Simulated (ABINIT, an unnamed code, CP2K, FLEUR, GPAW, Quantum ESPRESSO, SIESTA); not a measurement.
# Code comparison for Be (P-1, 2 atoms in the cell)

Self-consistent single point.

```
CELL_PARAMETERS angstrom
      2.26478     0.00000     0.00000
     -1.13239     1.96136     0.00000
      0.00000     0.00000     3.57410
ATOMIC_POSITIONS crystal
  Be 0.33279 0.66981 0.75034
  Be 0.66721 0.33019 0.24966
```

Shared settings, as the unnamed code writes them: kpoints.mp_grid.grid = 13 13 8; scf.occupations.method = gaussian; scf.occupations.width = 0.272 eV. Potentials and cutoffs stand in the table.

```csv
code,model,pressure (GPa),largest force (eV/Å),cutoff
SIESTA,"LDA PW92, numerical atomic orbitals DZP, PseudoDojo LDA standard norm-conserving potentials (rewritten from UPF to PSML)",-5.95,0.064,grid 300 Ry
Quantum ESPRESSO,"LDA (PZ), GBRV 1.5 ultrasoft (LDA) pseudopotentials",-6.47,0.058,40 Ry
unnamed code,"LDA (PW92), default PAW files made with PBE",-6.05,0.058,default
GPAW,"LDA (Perdew-Wang 92), GPAW PAW datasets LDA (gpaw-data 1.0.1)",-4.74,0.058,800 eV
ABINIT,"LDA (PW92), PAW (JTH v2.0 LDA PAW)",-6.06,0.058,544 eV
CP2K,"LDA (Pade form), GPW, DZVP-MOLOPT-SR-GTH basis, GTH-PADE potentials (GTH_POTENTIALS)",-5.57,0.061,grid 600 Ry
FLEUR,"LDA (Perdew-Zunger), all-electron FLAPW (FLEUR), scalar-relativistic valence",–,0.058,Kmax 4.1 1/bohr
```

A dash marks a value that a program does not give, or that is left out as unsure.

The spread over the programs that give each value: pressure within 1.73 GPa; largest force within 0.006 eV/Å.

SIESTA and CP2K use small atom-centred bases, whose incompleteness enters pressures, forces and empty levels differently from a plane-wave cutoff. FLEUR treats all electrons, but the usual bases taken here (sphere radii, linearisation, local orbitals, empty states) were not tested for convergence, so the values are no reference for the others. The unnamed code's pressure is given at a fixed set of plane waves, as the other plane-wave codes print theirs. The same LDA comes in different parametrisations, which differ slightly. In the pressure, GPAW (by 1.32) lies more than 1 GPa from the median of the plane-wave programs.

The starting cell comes from a database of computed structures (which also holds hypothetical and non-ambient phases and stackings), without a prior relaxation at this level. Its atoms were displaced at random from the sites of space group no. 194.

Left out of this page: Elk (not drawn, or without a comparable value).

Keys are those of the unnamed code.
